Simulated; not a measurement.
ZnSe in the zinc blende type, held in plane at the (001) lattices named and relaxed along the normal at PBE; tensile side. Left out are strains over 5 %, unequal in-plane strains and gaps under 0.1 eV.

Methods: PBE (plane waves to 420 eV, PAW); HSE06 (plane waves to 420 eV, PAW). Geometries and values that name no level are of the first. Spin–orbit coupling is left out; PBE gaps are too small against experiment. HSE06 ran on meshes of its own (5×5×4); its edges and gaps are taken over the mesh and over extra points off it, mostly where PBE has its edges.

```json
[
 {"in-plane lattice of": "GaAs", "in-plane strain (%)": "0.2600", "HSE06 gap (eV)": "2.23"},
 {"in-plane lattice of": "Ge", "in-plane strain (%)": "0.5900", "HSE06 gap (eV)": "withheld"},
 {"in-plane lattice of": "ZnSe +1 %", "in-plane strain (%)": "1.010", "HSE06 gap (eV)": "2.16"},
 {"in-plane lattice of": "Ge +1 %", "in-plane strain (%)": "1.600", "HSE06 gap (eV)": "2.11"},
 {"in-plane lattice of": "BeTe +3 %", "in-plane strain (%)": "1.770", "HSE06 gap (eV)": "2.10"},
 {"in-plane lattice of": "ZnSe +2 %", "in-plane strain (%)": "2.010", "HSE06 gap (eV)": "2.08"},
 {"in-plane lattice of": "MgS +3 %", "in-plane strain (%)": "2.380", "HSE06 gap (eV)": "2.05"},
 {"in-plane lattice of": "Ge +2 %", "in-plane strain (%)": "2.600", "HSE06 gap (eV)": "2.03"},
 {"in-plane lattice of": "ZnSe +3 %", "in-plane strain (%)": "3.010", "HSE06 gap (eV)": "1.99"},
 {"in-plane lattice of": "InP", "in-plane strain (%)": "3.970", "HSE06 gap (eV)": "1.92"},
 {"in-plane lattice of": "MgSe", "in-plane strain (%)": "4.580", "HSE06 gap (eV)": "1.87"}
]
```

Fit y = a + b x to the rows shown by least squares, with x the second column and y the third, and predict the withheld row.

The fit gives a = 2.246 and b = -0.0827, with a root-mean-square miss of 0.003 on the rows shown. At x = 0.5900 it predicts 2.20; the run gives 2.20, a miss of 0.00.
